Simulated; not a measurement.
The reference is CdF$_{2}$ in the fluorite structure (space group Fm-3m, No. 225).

```
CELL_PARAMETERS angstrom
      0.00000     2.74075     2.74075
      2.74075     0.00000     2.74075
      2.74075     2.74075     0.00000
ATOMIC_POSITIONS crystal
  Cd 0.00000 0.00000 0.00000
  F  0.25000 0.25000 0.25000
  F  0.75000 0.75000 0.75000
```

Cartesian axes are those of the cell as printed.

All numbers come from an electronic-structure code, PBE, PAW, cutoff 420 eV, spin-orbit coupling left out.

Base values:

```
Property               Result
-------------------  --------
Pressure             0.00 GPa
Smallest direct gap   3.47 eV
```

Modification: tensor shear ε_xy = +0.57 % (engineering shear γ = 0.0114); the atoms relax in the strained cell.

Problem. What does the calculation give for the pressure and smallest direct gap after the change?

Solution. The pressure (mean of the normal stresses, compression positive) hardly moves (0.00 GPa against 0.01 GPa); the smallest direct gap shrinks by 0.02 eV, from 3.47 eV to 3.45 eV.

Gaps are read on the SCF mesh and a high-symmetry path. No phonon test of stability was made.
